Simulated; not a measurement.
Starting geometry of a relaxation of a model of amorphous Al26O41 on silicon (001), as a machine-learned potential (CHGNet) left it. It is a model cell: composition and starting density were chosen by hand.

```xyz
103
Lattice="7.7356 0.0000 0.0000 0.0000 7.7356 0.0000 0.0000 0.0000 25.9028" Properties=species:S:1:pos:R:3 pbc="T T T"
Si     1.8242     1.9466     0.6230
Si     1.8022     5.7891     0.5091
Si     5.7591     1.9972     0.0313
Si     6.3916     5.9768     0.3577
Si     1.9445     7.7176     1.8242
Si     1.9153     3.8982     1.8520
Si     5.8659     0.1543     1.5706
Si     5.8622     3.9204     1.4863
Si     7.6905     0.0655     3.0696
Si     7.6482     3.9025     3.0519
Si     3.9573     0.0550     3.0356
Si     3.9540     3.9319     3.0144
Si     7.6893     1.9936     4.4257
Si     7.6850     5.8455     4.4106
Si     3.8791     2.0017     4.3947
Si     3.8881     5.8532     4.3980
Si     1.8979     1.9945     5.7539
Si     1.8923     5.8549     5.7504
Si     5.7731     2.0164     5.7936
Si     5.7819     5.8442     5.7909
Si     1.8474     0.0647     7.1132
Si     1.8637     3.9262     7.1275
Si     5.7729     0.0648     7.0996
Si     5.7576     3.9376     7.1966
Si     7.6171     0.0606     8.5373
Si     7.7131     3.9303     8.5663
Si     3.8373     0.1311     8.3913
Si     3.7613     3.9535     8.5017
Si     7.5977     1.9851     9.9226
Si     7.7344     5.8578     9.9757
Si     3.7726     1.9924     9.8466
Si     3.7416     5.9755     9.7132
Si     1.8467     1.2596    10.9510
Si     1.9457     6.5992    11.0263
Si     5.6703     2.3618    11.2863
Si     6.4094     5.3487    11.8232
Al     2.8284     4.2330    22.4857
Al     4.1413     6.3999    24.2817
Al     6.8045     4.5862    18.7022
Al     5.1144     1.4409    14.7312
Al     3.3861     5.2015    14.6816
Al     6.4116     6.1160    14.3971
Al     1.1657     6.2269    16.5079
Al     7.5991     1.7078    24.1902
Al     7.2975     2.9689    13.6539
Al     5.6383     3.6354    16.4078
Al     3.5280     1.8989    24.6574
Al     2.8228     2.4063    17.1675
Al     1.0662     0.2630    18.7931
Al     5.1554     5.8473    21.4268
Al     2.3086     2.1292    14.2909
Al     0.2388     0.8506    15.5294
Al     4.1371     3.6021    19.6761
Al     4.7570     6.6740    16.8587
Al     0.0288     4.1722    21.7935
Al     0.4826     0.9511    21.5934
Al     3.5292     0.2564    19.5684
Al     1.8264     4.8634    19.1857
Al     3.9221     7.4440    12.5106
Al     3.6841     1.0099    22.0919
Al     5.9894     1.3717    18.9892
Al     7.5876     6.1562    23.7022
O      2.4500     1.3322    18.5443
O      0.2976     5.8725    25.5070
O      0.6685     5.0089    17.7300
O      4.0826     5.4154    22.7681
O      2.4012     3.8112    14.6352
O      0.1453     0.1033    23.1391
O      3.0244     6.1993    16.2530
O      4.3294     2.3855    16.1923
O      4.6310     1.9527    20.0493
O      0.6878     1.5949    13.7938
O      7.4722     0.7949    19.8941
O      5.8856     6.2470    24.6508
O      7.6505     2.4844    22.3229
O      2.8394     4.2663    20.6865
O      3.5164     2.6472    22.9031
O      1.2351     4.8831    22.8873
O      5.7234     5.2382    17.3777
O      5.5545     7.5351    15.4614
O      3.7267     0.2899    23.7154
O      3.1107     3.8547    18.2244
O      2.9611     5.6718    25.2688
O      7.2241     4.7375    13.2518
O      0.2932     4.3232    20.0461
O      2.1810     0.8450    21.1561
O      2.2021     6.6531    19.2326
O      5.7618     6.6452    12.7541
O      0.3204     7.7060    17.2501
O      6.2909     2.9111    18.1155
O      3.0772     6.1843    13.3271
O      4.4809     7.4256    21.0324
O      1.5823     1.9560    24.8053
O      5.1602     4.8567    15.0178
O      1.8074     1.6303    15.9731
O      5.4043     4.8041    19.9853
O      5.8503     2.0913    13.0062
O      4.9155     0.0503    18.3003
O      5.4755     4.0712    11.4428
O      3.6524     1.0787    13.7905
O      6.6929     5.5355    22.2032
O      0.2922     6.7445    15.0094
O      6.6916     2.4021    15.4054
```

Level of theory: PBE, scalar-relativistic without spin-orbit coupling (plane waves to 420 eV, PAW). Sampling: a 2×2×1 Γ-centred mesh; Fermi-Dirac width 0.05 eV; no spin polarisation. The cell may change along c alone.

Bonds are counted up to Si-Si 2.60 Å, Si-Al 2.55 Å, Si-O 2.12 Å, Al-Al 2.66 Å, Al-O 2.32 Å, O-O 1.58 Å. Two cations that share two anions don't count as bonded, nor two that share one unless they lie closer than Si-Si 2.38 Å, Si-Al 2.48 Å, Al-Al 2.59 Å.

### Question
What does the relaxation do?

### Answer
The energy falls by 42 meV/atom in 31 steps, and the largest force component goes from 1.10 to 0.026 eV/Å. Self-consistency was reached. The volume changes by -0.6 %, to 1540.5 Å³ (the energy change holds a step of up to some meV/atom where a fresh plane-wave basis is taken at the new cell). Stress components of up to 1.9 GPa stay. Mean coordination at one set of cut-offs (metal atoms count anions alone where O, N, F or Cl are present; crystal and film together): Si 3.83 to 3.97, Al 4.23 to 4.23, O 2.93 to 2.90. A later run seeded with moments lost them.

### Question
Which 12 atoms move most, and how (Å, apart from the cell's own change and a common shift)?

### Answer

```json
[
 {"atom": "Si36", "dx": "-0.51", "dy": "0.65", "dz": "-0.65"},
 {"atom": "O84", "dx": "0.01", "dy": "-0.65", "dz": "0.75"},
 {"atom": "Al40", "dx": "-0.39", "dy": "-0.68", "dz": "0.56"},
 {"atom": "O67", "dx": "-0.11", "dy": "-0.62", "dz": "0.66"},
 {"atom": "Si33", "dx": "0.30", "dy": "0.78", "dz": "0.32"},
 {"atom": "Si34", "dx": "0.28", "dy": "0.78", "dz": "-0.06"},
 {"atom": "Si1", "dx": "0.48", "dy": "0.42", "dz": "-0.50"},
 {"atom": "O103", "dx": "-0.39", "dy": "-0.70", "dz": "-0.08"},
 {"atom": "O80", "dx": "-0.38", "dy": "-0.69", "dz": "0.13"},
 {"atom": "Al59", "dx": "-0.32", "dy": "-0.53", "dz": "0.39"},
 {"atom": "O91", "dx": "-0.21", "dy": "-0.64", "dz": "0.25"},
 {"atom": "O95", "dx": "-0.11", "dy": "-0.68", "dz": "-0.07"}
]
```
